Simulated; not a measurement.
We consider cubic perovskite PbTiO3 (cubic high-temperature phase), described by PBEsol-D3(BJ) (plane waves, PAW).

Run with plane-wave cutoff 520 eV, 8×8×8 k mesh, Fermi–Dirac smearing 0.01 eV, no spin polarisation, scalar-relativistic PAW data made under PBE.

Pressure at four volumes; x = ln(V/11.819 Å³). One pressure is withheld.

```tsv
V (Å³/atom)	x	P (GPa)
11.110	-0.0619	?
11.346	-0.0408	8.92
11.819	0.0000	0.01
12.528	0.0583	-10.20
```

### Question
Pass a parabola P(x) through the three rows shown, estimate the bulk modulus and its pressure derivative near zero pressure, and predict the withheld pressure.

### Answer
Slopes between the rows: (0.01 − (8.92))/(0.0000 − (-0.0408)) = -218.38 and (-10.20 − (0.01))/(0.0583 − (0.0000)) = -175.13 GPa. Their difference over the span 0.0991 is c = 43.25/0.0991 = 436.4 GPa, so P(x) = 8.92 + (-218.38)(x − (-0.0408)) + 436.4 (x − (-0.0408))(x − (0.0000)). At the middle row B = −dP/dx = −[-218.38 + 436.4 × 0.0408] = 200.6 GPa, and B′ = dB/dP = 2c/B = 4.4. At x = -0.0619 the parabola gives 14.10 GPa; the run gives 14.17 GPa. The Birch–Murnaghan fit to the energies at all volumes has B0 = 199 GPa and B′ = 4.4.

Note: the relaxation could not lower the start's symmetry, so the cell can be a saddle point above a distorted one.

Spin–orbit coupling is not included; it can shift volumes and moduli of such heavy elements.
